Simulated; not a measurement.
NH2 on the 1x1 (111) surface of fcc Cu, one in a 2x2 cell: adsorption energies (eV for each) against NH3(g) − ½ H2(g) (plane waves, PAW). Structures relaxed with PBE; the other functionals are single points on them, with slab and gas at the same level. No dispersion, zero-point or thermal terms. Rows are starts at which the adsorbate stayed.

Slab: 19 atoms, 6.2 Å thick at the start under the adsorbate (thin: gaps and levels are the slab's own); k 6x6x1, smearing 0.1 eV, dipole-corrected; 8 atoms held, the rest relaxed; each run with such symmetry as its start has; spin-polarised, no spin-orbit, no U, no dispersion correction.

```
site                                     PBE  RPBE  r2SCAN
--------------------------------------  ----  ----  ------
hollow Cu-Cu-Cu over Cu at depth 4.1 Å  0.63  0.88    0.37
bridge Cu-Cu (span 2.6 Å)               0.41  0.64    0.16
```

RPBE moves the energies by 0.24 eV on average against PBE and puts 'bridge Cu-Cu (span 2.6 Å)' lowest, as PBE does. r2SCAN moves the energies by -0.26 eV on average against PBE and puts 'bridge Cu-Cu (span 2.6 Å)' lowest, as PBE does.

The program is a code for electronic structure.
